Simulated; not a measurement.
A calculation on Zr2Si (I4/mcm, No. 140, 6 atoms in the cell; start mp-1278) returned lattice constant a 6.544 Å, lattice parameter c 5.254 Å, equilibrium volume per atom 18.75 Å³/atom.

Q: Which level of theory produced these numbers?
A. PBE
B. r²SCAN+rVV10
C. PBE-D3(BJ)
D. r²SCAN-D4

A: C, PBE-D3(BJ)

The others give: r²SCAN+rVV10 6.614 Å, 5.285 Å, 19.27 Å³/atom; r²SCAN-D4 6.617 Å, 5.288 Å, 19.30 Å³/atom; PBE 6.624 Å, 5.314 Å, 19.43 Å³/atom.

Unless a cell is named, each level is at its own relaxed cell (PBE 19.43, PBE-D3(BJ) 18.75, r²SCAN-D4 19.30, r²SCAN+rVV10 19.27 Å³/atom).

Caveats: the relaxation could not lower the start's symmetry, so the cell can be a saddle point above a distorted one (r²SCAN+rVV10, r²SCAN-D4, PBE, PBE-D3(BJ)). The program's density-functional and Hartree–Fock values are scalar-relativistic unless marked +SOC, with PAW data made under PBE.

A start named mp-… is a Materials Project structure, which need not be a measured phase.
